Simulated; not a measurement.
Base system: ZrN in the rock salt structure (space group Fm-3m, No. 225; a = 4.595 Å; relaxed with 0.1 eV smearing). Axes: x, y, z lie along the cube axes.

(Cell as relaxed with PBE.)

Levels (PAW): PBE (420 eV, without spin-orbit coupling); r2SCAN (500 eV, scalar-relativistic without spin-orbit coupling).

Each level relaxes its own structure.

| base | PBE | r2SCAN |
|---|---|---|
| volume per atom | 12.13 Å³ | 12.06 Å³ |
| lattice parameter a | 4.595 Å | 4.586 Å |
| band gap | zero | zero |

Now apply this change: uniaxial strain ε_zz = +5.96 %, all other strain components held at zero; the atoms relax in the strained cell.

```json
[
 {"quantity": "pressure (mean of the normal stresses, compression positive)", "PBE": "-11.1 GPa", "r2SCAN": "…"},
 {"quantity": "energy relative to the base (free energy F)", "PBE": "+56 meV/atom", "r2SCAN": "…"}
]
```

Problem. Given the PBE results, estimate those of r2SCAN.

Solution. 
- pressure (mean of the normal stresses, compression positive), r2SCAN: -11.8 GPa
- energy relative to the base (free energy F), r2SCAN: +59 meV/atom

PBE's pressure lies 0.7 GPa above r2SCAN's; PBE's energy relative to the base lies 2.5 meV/atom below r2SCAN's. Neither level is exact; r2SCAN is the comparison here, not a measurement.

Whether these cells are dynamically stable was not tested. The final runs are not spin-polarised. An odd electron count without spin: ZrN.
